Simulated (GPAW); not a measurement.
## A short convergence ladder for NaF (Fm-3m, 2 atoms in the cell)

```
NaF
1.0
    0.00000     2.32194     2.32194
    2.32194     0.00000     2.32194
    2.32194     2.32194     0.00000
Na F
1 1
Cartesian
  0.00000   0.00000   0.00000
  2.32194   2.32194   2.32194
```

Base method: PBE, GPAW PAW datasets PBE (gpaw-data 1.0.1) (plane waves; GPAW).

Base settings: mode = pw; ecut = 950 eV; xc = PBE; kpts = 7 7 7; mesh shift (steps) = 0 0 0; occupations.name = fermi-dirac; occupations.width = 0.01 eV; nbands = -6; convergence.forces = 0.001 eV/Å; convergence.bands = -4.

Core times come from one kind of shared machine, to one figure; runs under 30 s give none.

**The force threshold of a relaxation**

On NaF (I4mm, 2 atoms in the cell): one atom moved by 0.15 angstrom.

In this ladder: convergence.density = 1e-05 e/electron; optimizer = LBFGS.

The mesh stays at the base's, so the ladder's end is converged at best in this setting alone.

Only quantities that move along the ladder and can be compared are tabulated.

| fmax | free energy less the last step's (meV/atom) | largest force left (eV/Å) | relaxation steps | core time / last (rough) |
|---|---|---|---|---|
| 0.2 eV/Å | 0.48 | 0.0671 | 2 | 0.8 |
| 0.1 eV/Å | 0.48 | 0.0671 | 2 | 0.8 |
| 0.05 eV/Å | 0.01 | 0.0090 | 3 | 1 |
| 0.03 eV/Å | 0.01 | 0.0090 | 3 | 0.7 |
| 0.02 eV/Å | 0.01 | 0.0090 | 3 | 0.9 |
| 0.005 eV/Å | 0.00 | 0.0004 | 4 | 1.0 |
| 0.001 eV/Å | 0.00 | 0.0004 | 4 | 1 |

Coarsest fmax that holds the largest force left within 0.02 eV/Å of the last step, with all finer ones: 0.05 eV/Å; the step before is off by 0.067 eV/Å.

Coarsest fmax that holds the free energy within 0.1 meV/atom of the last step, with all finer ones: 0.05 eV/Å; the step before is off by 0.48 meV/atom.

Two neighbours can agree and both be off: 0.2 eV/Å and 0.1 eV/Å differ by 0.00 meV/atom in the free energy, yet lie about 0.48 meV/atom from the last step.

On the base run: the starting cell has typed, rounded lattice constants, without a prior relaxation at this level. Its lattice was rescaled by up to half a per cent.
